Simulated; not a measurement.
The starting structures come from a database of crystals and need not be the phases stable at ambient conditions.

By PBEsol, the system below comes out a metal.

Crystal: BeCo (Pm-3m, CsCl type, not sure to be the ambient phase, 2 atoms a cell, 8.5 Å³ an atom); planes in its conventional cell. The ferromagnetic order is imposed.

Level of theory: PBEsol (plane waves, PAW).

Ballistic conductance counts the channels of both spins, as a mean over 0.1 eV about the Fermi level; spin-orbit coupling is left out.

| plane | area (Å²) | G/A (10¹⁵ S/m²) |
|---|---|---|
| (110) | 9.4 | 1.6 |
| (111) | 11.5 | 1.6 |
| (001) | 6.6 | ___ |

Question: Some entries are withheld; supply them.

Answer: 
- (001), G/A (10¹⁵ S/m²): 1.5
